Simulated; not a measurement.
Amorphous Si40O20, 60 atoms at 2.27 g/cm³, one PBE-relaxed geometry, zone centre. Methods: PBE, scalar-relativistic without spin-orbit coupling; r2SCAN, scalar-relativistic without spin-orbit coupling. Plane waves to 420 eV (r2SCAN 500 eV). The usual formal charges leave 120 electrons over, so the level spacing at the Fermi energy parts defect or band states and needn't be the band gap. So small a spacing is comparable to the bands' dispersion over the mesh, so it is a value of this cell and mesh. The higher rungs were started with moments on some atoms, which died out.

Preparation: random packing, a CHGNet melt and quench, and a DFT relaxation. O atoms were pushed apart under 1.9 Å during the dynamics, to hinder bonds among them. The hot cell started wider than the set density and was brought back towards it in steps. It is the lowest in DFT energy of 2 quenches. It is a model cell: composition and starting density were chosen by hand, and all elements were melted together. No dispersion term was used. Its density started from a set value of 2.20 and ended at 2.27 g/cm³. The quench (nominally 150 K/ps over its main leg) was far faster than any real one, so the model tends to hold more defects than a real film. Values belong to this one cell and scatter from quench to quench. The volume was free in the relaxation, at fixed shape. Stress components on the final sampling reach 1.9 GPa. On a 2×2×2 Γ-centred mesh force components of up to 0.46 eV/Å stay, since the relaxation ran on the zone centre alone.

The relaxation ran on the zone centre alone. At PBE the level spacing at the Fermi energy is 0.31 eV on a 2×2×2 Γ-centred mesh, and the spacing at the zone centre alone 0.54 eV.

Problem. What zone-centre spacing does r2SCAN give, roughly?

Solution. 0.63 eV (+0.09 eV against PBE).

The highest filled and the lowest empty state spread over these numbers of atoms (participation numbers): PBE: 19.5 and 24.5; r2SCAN: 19.2 and 23.8.
